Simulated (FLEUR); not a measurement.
Equation of state of AlB2-type ZrB2 (space group 191): energy against volume (FLEUR, LDA)

```yaml
crystal:
  lattice:
    - [3.04671, 0.00000, 0.00000]
    - [-1.52335, 2.63853, 0.00000]
    - [0.00000, 0.00000, 3.39271]
  atoms:
    - { symbol: Zr, position: [0.00000, 0.00000, 0.00000] }
    - { symbol: B, position: [0.66667, 0.33333, 0.50000] }
    - { symbol: B, position: [0.33333, 0.66667, 0.50000] }
```

Method of the run: FLEUR with LDA (Vosko-Wilk-Nusair), all-electron FLAPW (FLEUR), scalar-relativistic valence. Settings: Kmax = 4.45 1/bohr; GmaxXC = 17.8 1/bohr; xcFunctional = vwn; jspins = 1; l_soc = F; mode = hist; fermiSmearingEnergy = 0.00183747 Htr; mesh (inpgen div1-3) = 22 22 17; inpgen gamma flag = true; Gmax = 17.8 1/bohr; numbands = 0; maxIterBroyd = 25; imix = Anderson; alpha = 0.05; precondParam = 0; minDistance = 1e-05 me/bohr^3. The cell above is the first row's. The rows scale it uniformly. In all rows fractional positions and the k mesh are held. E is the free energy at the stated smearing, counted from the lowest row.

```
V (Å^3/atom)  E (meV/atom)
------------  ------------
9.091                    ?
9.289                32.56
9.486                14.08
9.684                 3.47
9.882                 0.00
10.079                3.00
10.277               11.87
10.475               26.07
10.672               45.09
```

Question: Using the third-order Birch-Murnaghan form, a cubic in V^(-2/3), estimate the missing E at V = 9.091 from the other rows, showing the fit.

Answer: With u = V^(-2/3) - 0.216, the rows have u = 0.010301, 0.007157, 0.004105, 0.001155, -0.001684, -0.004445, -0.007120, -0.009698. Least squares gives E = 0.458 - 849.97·u + 385852·u² - 89611·u³. Residuals (row less fit): 0.013, -0.026, 0.005, 0.009, 0.016, 0.002, -0.033, 0.017; standard error 0.025 (degrees of freedom: 4). Its minimum lies at u = 0.001102, so V0 = (0.217102)^(-3/2) = 9.886. There d²E/du² = 771100 and d³E/du³ = -537700, so B0 = (4/9) × 9.886^(-7/3) × 771100 × 0.160218 = 262 GPa (the last factor turns the table's units into GPa), and B0' = 4 + (2/3) × 0.217102 × (-537700)/771100 = 3.9. At the withheld row, u = 0.013576, so E = 0.458 - 849.97 × 0.013576 + 385852 × 0.013576² - 89611 × 0.013576³ = 59.810 meV/atom. The calculation gives 59.74 meV/atom, 0.070 meV/atom below the prediction (0.1 % of the range of E in the table). The row lies outside the fitted rows, so this is an extrapolation. From the scatter of the fitted rows alone, a prediction at this place has a standard error of 0.075 meV/atom, so the miss is 0.9 times that.

Carrying the step between the two nearest rows on in a straight line would have given 51.13, off by 8.61; series whose last step already gives the withheld value aren't shown. The scan was laid around a cell of about the measured size, scaled by a guess for this functional; axis ratios and inner coordinates come from that cell. The runs keep the symmetry of the cell, so they don't test it for distortions. Values depend on the basis (sphere radii, cutoffs, local orbitals), which need not be converged. The shape of the cell and the inner coordinates aren't relaxed, so V0 and B0 belong to this uniform scaling; a relaxed crystal lies no higher in energy and is usually softer. Cutoffs and mesh are single choices, not tested for convergence of this quantity. Series with a scatter that would blur these digits, or in which a gap closes, are not shown. Nor are scans whose minimum lies at an end fitted in this form.
